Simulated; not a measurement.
## ZnGeP2: strain along the normal

ZnGeP2 (chalcopyrite, I-42d, 20.503 Å³/atom and stress up to 0.01 GPa in the relaxed cell, c along z) under an equal strain ε in the (001) plane with the normal axis free, as in a coherent film. PBE in a plane-wave DFT program (PAW, default set), 420 eV, 9×9×9 Γ-centred mesh, Fermi-Dirac smearing 0.05 eV; ions are relaxed, or left where forces stay under 0.02 eV/Å, within the symmetry of each cell.

Here s stands for strain and y for normal strain.

```
strain (%)  normal strain (%)
----------  -----------------
-3.00                       ?
-1.50                    1.30
-0.75                    0.66
0.00                     0.00
0.75                    -0.66
1.50                    -1.32
```

Fit y of the 5 rows that show it with a straight line. Means: s 0, y -0.004. About the means, the sum of products is -4.9200 and the sum of squares of s is 5.6250; the slope is their ratio. Least squares gives y = -0.004 - 0.8747·s. Residuals (row less fit): -0.008, 0.008, 0.004, 0.000, -0.004; standard error 0.007 (degrees of freedom: 3). The slope, -0.875 ± 0.003, is the elastic response of the normal axis, −2C13/C33.

Question: Predict the withheld y at s = -3.00 from the fit, and compare with the calculation.

Answer: y = -0.004 - 0.8747 × (-3.00) = 2.620%. The calculation gives 2.58%, 0.040% below the prediction (1.0 % of the range of y in the table, with the withheld value counted in). The row lies outside the fitted rows, so this is an extrapolation. From the scatter of the fitted rows alone, a prediction at this place has a standard error of 0.012%, so the miss is 3.3 times that.

A polynomial of degree 2 through the 8 other runs of the series gives 2.58 there, so most of the miss is curvature that the fit leaves out. Rows are the converged runs of the series near zero and its far end; series whose fitted rows scatter by over a few per cent of the range, as at a crossing or softening among them, aren't shown in this form, nor equations of state whose B0' disagrees with the runs' pressures. Most that stay on the fit to the last digits aren't either.
